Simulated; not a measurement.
Base system: a 24-atom supercell of SnO in the litharge type structure (space group P4/nmm, No. 129; a = 3.769 Å, c = 4.560 Å; layered, stacked along the Cartesian z axis) at its relaxed geometry.

Calculations: plane-wave PAW DFT at the PBEsol-D3(BJ) level (unnamed code 420 eV), no spin-orbit coupling, earlier PAW set.

For the base:

| Property | Result |
|---|---|
| Mean distance from the defect site to its nearest host atoms | 2.21 Å |
| Pressure | 0.0 GPa |

It is then changed as follows: a neutral O vacancy, atoms relaxed at fixed cell, starting from a slightly rattled geometry.

Question: What does the calculation give for the mean distance from the defect site to its nearest host atoms, largest displacement of a host atom from its site in the perfect cell and pressure after the change?

Answer: The mean distance from the defect site to its nearest host atoms remains 2.21 Å; the largest displacement of a host atom from its site in the perfect cell amounts to 0.25 Å; the pressure goes from zero to -0.7 GPa.

The cell is small, so the values are those of an ordered compound at a high defect concentration; dilute-limit values will differ. All final runs are without spin polarisation. The defect cell is not spin-polarised.
